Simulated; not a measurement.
Start of a relaxation of bcc Ta (1 1 1) on rock-salt PbTe (1 1 1) (film strained to the substrate, started from cuts of the bulks and a machine-learned relaxation; slabs Pb4Te4 and Ta10, which can lie off the formulas), prepared with a machine-learned potential:

```
CELL_PARAMETERS angstrom
      4.64655     0.00000     0.00944
     -2.32328     4.02403     0.00029
     -1.30027    -0.29925    26.35821
ATOMIC_POSITIONS crystal
  Pb 0.24368 0.78376 0.11612
  Pb 0.62661 0.48039 0.25972
  Pb 0.00506 0.15726 0.40341
  Pb 0.32337 0.67889 0.55698
  Te 0.55275 0.41906 0.04387
  Te 0.93777 0.13328 0.18570
  Te 0.31711 0.82141 0.32988
  Te 0.70967 0.51978 0.47455
  Ta 0.31603 0.66712 0.66647
  Ta 0.64126 0.33195 0.62757
  Ta 0.66858 0.33684 0.73336
  Ta 0.99102 0.00241 0.69272
  Ta 0.02306 0.00435 0.80703
  Ta 0.34638 0.67045 0.77263
  Ta 0.37921 0.67395 0.88423
  Ta 0.70092 0.33872 0.84423
  Ta 0.73170 0.34300 0.94780
  Ta 0.05641 0.00878 0.91449
```

Calculation: PBE (plane waves to 420 eV, PAW). Scalar-relativistic, without spin–orbit coupling; the runs are not spin-polarised. Its k-point mesh 8×8×1, Fermi–Dirac width 0.05 eV.

Held fixed: cell quantities a, b, gamma; free forces relaxed under 0.04 eV/Å.

**Question.** What does it relax into, and how much energy is released?

**Answer.** The energy falls by 1.129 eV, and the end has space group P1.

```
CELL_PARAMETERS angstrom
      4.64563    -0.00201    -0.09297
     -2.32433     4.02175    -0.11630
     -1.87995    -1.39713    25.93005
ATOMIC_POSITIONS crystal
  Pb 0.03709 0.59848 0.10726
  Pb 0.48170 0.33617 0.25572
  Pb 0.91845 0.05872 0.40361
  Pb 0.32144 0.71565 0.55187
  Te 0.31154 0.22871 0.02858
  Te 0.76606 0.98389 0.17819
  Te 0.21626 0.73098 0.32625
  Te 0.65904 0.46479 0.47429
  Ta 0.34304 0.67283 0.66450
  Ta 0.64970 0.31976 0.63369
  Ta 0.74236 0.39431 0.73908
  Ta 0.03831 0.03005 0.69607
  Ta 0.13582 0.10685 0.81030
  Ta 0.43920 0.75039 0.77482
  Ta 0.53172 0.81885 0.88872
  Ta 0.83464 0.46382 0.85075
  Ta 0.91964 0.52591 0.95582
  Ta 0.22458 0.17124 0.92125
```
